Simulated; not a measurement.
Structure of amorphous Zr24O48 (periodic cell):

```xyz
72
Lattice="9.7963 0.0000 0.0000 0.0000 9.7963 0.0000 0.0000 0.0000 9.7963" Properties=species:S:1:pos:R:3 pbc="T T T"
Zr     7.5727     0.7407     6.6491
Zr     0.4833     1.5368     8.9601
Zr     7.2179     7.9283     2.6798
Zr     5.3381     9.1122     9.5120
Zr     0.0098     3.4508     5.8876
Zr     3.5382     2.1227     1.2351
Zr     1.5029     7.6662     8.6465
Zr     1.4997     0.2195     6.0978
Zr     6.1302     4.9285     2.4175
Zr     6.2122     7.0835     5.9824
Zr     9.7893     5.8759     3.4205
Zr     3.0195     6.4738     2.1117
Zr     4.4037     5.9357     8.7046
Zr     1.0854     8.9965     2.3822
Zr     6.5372     1.7165     3.1871
Zr     7.0331     2.6838     9.7030
Zr     2.6548     6.3185     5.6809
Zr     4.1229     1.5146     7.4704
Zr     7.6576     6.4973     9.5309
Zr     9.7167     2.6680     2.3237
Zr     6.1228     3.7660     6.1653
Zr     4.0190     9.3602     4.0306
Zr     1.1490     4.6176     9.4500
Zr     3.3007     3.1515     4.2039
O      9.1773     7.9999     3.0704
O      7.1116     8.3116     0.6494
O      3.3342     5.1476     3.8633
O      1.8659     8.0005     6.4822
O      0.4777     3.5199     7.8545
O      3.8345     0.7364     9.5055
O      4.0903     3.0673     6.0913
O      3.6795     7.8330     9.0030
O      6.0001     9.3912     3.2792
O      5.6446     2.8865     8.1261
O      3.6423     0.3445     5.8997
O      6.7401     6.4603     3.9944
O      6.0727     7.2611     8.3465
O      4.5739     5.6461     6.6897
O      9.5991     6.3128     8.9564
O      6.3128     1.4695     5.2709
O      5.8277     3.7089     4.0712
O      7.4788     8.6025     6.0538
O      7.2973     3.2671     1.9223
O      4.6121     3.6970     1.6081
O      9.1354     3.9271     3.8650
O      1.4433     7.6334     0.9101
O      3.2778     8.6235     2.2738
O      1.6883     7.0537     3.6521
O      9.4961     1.0973     6.0935
O      3.0001     5.4239     0.3400
O      9.2831     3.1647     0.3712
O      6.0349     1.2266     0.9292
O      6.4168     4.9103     9.6187
O      0.8659     5.0491     1.8685
O      0.6889     0.7779     1.1337
O      2.1074     1.4073     7.6403
O      7.1997     5.4629     6.4709
O      1.8527     9.7709     4.0795
O      2.0003     2.5975     2.6059
O      7.9052     2.9691     6.5091
O      7.9012     6.0268     1.7647
O      2.2832     5.7922     7.8230
O      0.7988     5.3658     5.3761
O      2.1366     2.8715     9.7570
O      8.1755     1.3352     8.6598
O      0.5327     9.3348     8.2792
O      5.0607     6.5908     1.7882
O      8.4999     1.2306     3.0736
O      4.2784     1.5421     3.2229
O      5.7536     0.1587     7.8090
O      4.3339     7.6074     5.0252
O      1.6541     2.5467     5.2063
```

Calculation: PBE, scalar-relativistic without spin-orbit coupling (plane waves to 420 eV, PAW).

Preparation: random packing, a CHGNet melt and quench, and a DFT relaxation. O atoms were pushed apart under 1.9 Å during the dynamics, to hinder bonds among them. The hot cell started wider than the set density and was brought back towards it in steps. It is the lowest in DFT energy of 2 quenches. It is a model cell: composition and starting density were chosen by hand, and all elements were melted together. No dispersion term was used. A short ab initio anneal came between quench and relaxation. Its density started from a set value of 4.92 and ended at 5.22 g/cm³. Cooling (nominally 240 K/ps over its main leg) ran many orders faster than in experiment, which tends to leave more defects and strain. A cell of this size samples the disorder only roughly. The volume was free in the relaxation, at fixed shape. Stress components on the final sampling reach 2.1 GPa.

Bonds are counted up to Zr-Zr 3.41 Å, Zr-O 2.78 Å, O-O 1.58 Å. Two cations that share two anions don't count as bonded, nor two that share one unless they lie closer than Zr-Zr 3.32 Å.

Give the coordination numbers, mean bond lengths and angles.


The mean coordination of Zr by anions comes out as 6.33 (1 with 5, 14 with 6, 9 with 7) and the mean coordination of O is 3.17 (4 with 2, 32 with 3, 12 with 4). The mean Zr-O bond is 2.170 Å (spread 0.158 Å, 152 counted). The bond angle at Zr comes out as mean 102.0°, spread 28.9° and the bond angle at O is mean 113.7°, spread 16.7°.

List the pairs of like atoms that count as bonded by the rules above.

There are none by these rules.
